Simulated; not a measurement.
Unnamed-code run on ZrCl3 (P3, 8 atoms in the cell): self-consistent single point.

Computed with PBEsol, default PAW files made with PBE (plane waves; the unnamed code).

```yaml
crystal:
  lattice:
    - [6.27825, 0.00000, 0.00000]
    - [-3.13912, 5.43712, 0.00000]
    - [0.00000, 0.00000, 6.63807]
  atoms:
    - { symbol: Zr, position: [0.66667, 0.33333, 0.00753], spin: 1.0 }
    - { symbol: Zr, position: [0.33333, 0.66667, 0.00000], spin: 1.0 }
    - { symbol: Cl, position: [0.66253, 0.66253, 0.22842] }
    - { symbol: Cl, position: [0.33747, 0.33747, 0.77158] }
    - { symbol: Cl, position: [0.33747, 0.00000, 0.22842] }
    - { symbol: Cl, position: [0.66253, 0.00000, 0.77158] }
    - { symbol: Cl, position: [0.00000, 0.33747, 0.22842] }
    - { symbol: Cl, position: [0.00000, 0.66253, 0.77158] }
```
(The spins are starting values, not results.)

Reference input (self-consistent single point, DFT, PBEsol, plane waves, default PAW files made with PBE): basis.ecutwfc = 420 eV; kpoints.mp_grid.grid = 4 4 3; hamiltonian.xc = pbesol; hamiltonian.pseudopotentials = {kind: paw} (the program's default PAW files); magnetization.spin_polarized = true; scf.occupations.method = gaussian; scf.occupations.width = 0.1 eV. This run's input differs from it in these lines:

Unnamed-code input:
```diff
@@ -18,3 +18,3 @@
 kpoints:
-  mp_grid: { grid: [4, 4, 3] }
+  mp_grid: { grid: [7, 7, 5] }
 hamiltonian:
@@ -25,3 +25,3 @@
 scf:
-  occupations: { method: gaussian, width: 0.1 }
+  occupations: { method: methfessel_paxton, width: 1.0 }
 output:
```

The program printed (abridged):

```
SCF iter   1: F=—  HF=-14643.208782 eV  |F-HF|=—  |Δ(HF+E_count)|=         —  Δρ=3.91e-2 (↑2.85e-2 ↓3.91e-2)  dr2=3.49e1  dr2_m=1.38e-1  M=0.447 μB ∫|m|=0.668 μB  β_m=0.30  ethr=3.10e-3  ⟨swp⟩=6.5  Hψ=17531  notcnv=0
Mixer restart at iter 1: flushing history
all-band conjugate gradients solve this SCF's bands
preconditioner: auto → Resta (q_TF=auto, 2.221 Å⁻¹)
   [... lines left out ...]
SCF iter  15: F=—  HF=-14635.909219 eV  |F-HF|=—  |Δ(HF+E_count)|=   9.09e-7  S|Δr|=    0.00e0  Δρ=2.61e-6 (↑2.60e-6 ↓2.61e-6)  dr2=2.85e-7  dr2_m=3.71e-12  M=-0.000 μB ∫|m|=0.000 μB  β_m=0.94  ethr=4.51e-9  ⟨swp⟩=2.1  Hψ=5565  notcnv=0  defer=109
SCF iter  16: F=-14635.909219 eV  HF=-14635.909219 eV  |F-HF|=1.44e-8  |Δ(HF+E_count)|=   2.36e-7  S|Δr|=    0.00e0  Δρ=8.05e-7 (↑8.02e-7 ↓8.05e-7)  dr2=2.21e-8  dr2_m=6.33e-13  M=-0.000 μB ∫|m|=0.000 μB  ethr=1.52e-10  ⟨swp⟩=15.4  Hψ=17934  notcnv=0
SCF 1 converged in 16 iterations: F = -14635.909219 eV  dr2 = 2.21e-8
Crystal: 8 atoms, lattice volume = 226.595 Å³
Initial density: read from a saved state, or passed on in memory by an earlier SCF of this step, an earlier step, the calling program or the single point that …
Starting moments: Σ|m| = 2 μB on 2 of 8 sites; this step starts from the density that it was given
Initial wavefunctions: those read from a saved state, or passed on in memory by an earlier step or the calling program
iter 1 solved again at ethr=1.50e-6 eV; its pass at ethr=3.10e-3 eV (dr2=9.92e-4 eV) is discarded
SCF iter   1: F=—  HF=-14635.747462 eV  |F-HF|=—  |Δ(HF+E_count)|=         —  Δρ=4.30e-4 (↑4.30e-4 ↓4.30e-4)  dr2=9.92e-4  dr2_m=6.82e-13  M=-0.000 μB ∫|m|=0.000 μB  β_m=0.30  ethr=1.50e-6  ⟨swp⟩=1.0  Hψ=13224  notcnv=0
   [... lines left out ...]
preconditioner: auto → Kerker (q_TF=auto, 2.221 Å⁻¹)
spin=Collinear: Kerker preconditioning applied to the charge; magnetization (m = ρ↑ − ρ↓) channel mixes plain (no charge-response kernel on spin).
Crystal: 8 atoms, lattice volume = 226.595 Å³
preconditioner: auto → Kerker (q_TF=auto, 2.221 Å⁻¹)
spin=Collinear: Kerker preconditioning applied to the charge; magnetization (m = ρ↑ − ρ↓) channel mixes plain (no charge-response kernel on spin).
Crystal: 8 atoms, lattice volume = 226.595 Å³
preconditioner: auto → Kerker (q_TF=auto, 2.221 Å⁻¹)
spin=Collinear: Kerker preconditioning applied to the charge; magnetization (m = ρ↑ − ρ↓) channel mixes plain (no charge-response kernel on spin).
iter 9 did not close the SCF: its close was put off for a magnetic moment that had not settled (scf_convergence_deferred on its scf_iter line)
iter 10 did not close the SCF: its close was put off for a magnetic moment that had not settled (scf_convergence_deferred on its scf_iter line)
   [... lines left out ...]
  atom   8  Cl     0.09811922    -0.24107994     0.51645069
--- Stress (GPa, compression-positive) ---
       -3.696102       0.000000       0.000000
       -0.000000      -3.696102       0.000000
        0.000000      -0.000000      -2.621869
  P = ⅓ Tr σ = -3.3380 GPa (-33.380 kbar)
  The stress holds the Pulay correction. Without it, at fixed plane waves, as pw.x and ABINIT print it: P = -3.3456 GPa
```

The run converged, with 36 iterations in all over 4 SCF loops. Against the reference run the free energy drops by 24.9 meV/atom, the pressure goes from -2.98 to -3.34 GPa, the largest force moves little (0.581 to 0.578 eV/Å) and the size of the net moment goes from 0.25 to 0.00 μB/atom. The full log also holds: “iter 9 did not close the SCF: its close was put off for a magnetic moment that had not settled (scf_convergence_deferred on its scf_iter line)”. The full log also holds: “iter 10 did not close the SCF: its close was put off for a magnetic moment that had not settled (scf_convergence_deferred on its scf_iter line)”.

The starting cell comes from a database of computed structures (which also holds hypothetical and non-ambient phases and stackings), without a prior relaxation at this level. Its lattice was rescaled by up to half a per cent. One atom was moved a little off its site on purpose. The starting moments vanished: the run ended non-magnetic. That doesn't show a non-magnetic ground state: a smearing of 1.0 eV is very wide and can quench moments, and free energies at different smearings don't rank magnetic states. The program warned that a starting moment was not kept. With a pressure of about -3 GPa the cell is away from its equilibrium volume at this level. The unnamed code's pressure includes its estimate of the finite-basis (Pulay) stress.

Cost on one core of a shared machine: roughly 10 min.
